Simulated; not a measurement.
Consider the surface energy of the Zn(0001) slab, the mean of its two faces. Reaction: 24 Zn (hcp) → cell A.

Cell A: a slab of Zn (hcp, P6₃/mmc) cut along (0001), 24 atoms, hexagonal cell of 5.29 Å (24.2 Å²), symmetry P-3m1, 12.6 Å thick under 16 Å of vacuum, in-plane vectors held at the crystal's; planes from bottom to top: Zn4 × 6; all atoms within 0.5 Å of the crystal's sites, so no reconstruction; spin state with PBE: run without spin, k-point mesh 10×10×1.
```
Zn
1.0
    5.28778     0.00000     0.00000
   -2.64389     4.57935     0.00000
    0.00000     0.00000    28.61048
Zn
24
Direct
  0.16667   0.33333   0.27941
  0.33333   0.16667   0.36763
  0.16667   0.33333   0.45584
  0.33333   0.16667   0.54416
  0.16667   0.33333   0.63237
  0.33333   0.16667   0.72059
  0.16667   0.83333   0.27941
  0.33333   0.66667   0.36763
  0.16667   0.83333   0.45584
  0.33333   0.66667   0.54416
  0.16667   0.83333   0.63237
  0.33333   0.66667   0.72059
  0.66667   0.33333   0.27941
  0.83333   0.16667   0.36763
  0.66667   0.33333   0.45584
  0.83333   0.16667   0.54416
  0.66667   0.33333   0.63237
  0.83333   0.16667   0.72059
  0.66667   0.83333   0.27941
  0.83333   0.66667   0.36763
  0.66667   0.83333   0.45584
  0.83333   0.66667   0.54416
  0.66667   0.83333   0.63237
  0.83333   0.66667   0.72059
```

Reference: Zn (hcp, P6₃/mmc), 8 atoms in the cell, a perfect crystal on lattice vectors that match the other cells', k-point mesh 10×10×10 on the run's own vectors.

All numbers come from an electronic-structure code, plane waves with PAW, its PAW set soft_1, cutoff 420 eV. The structures are at rest with PBE, within the held lattices. Neutral cells; Fermi-Dirac smearing of at most 0.10 eV in the solids, energies taken to zero width. Larger cells are relaxed from a start prepared with the learned potential CHGNet till forces fall under 0.03 eV/Å, which some starts already meet. A dispersion term (D3(BJ), or D4 for r2SCAN) was computed beside these levels and is taken off wherever the name lacks it. Static lattices, no vibrational contributions. No structure search was made; lower ones may exist. Values are for these cell sizes.

### Question
What is the computed value (PBE)?

### Answer
0.29 J/m², for 24 Zn (hcp) → cell A.
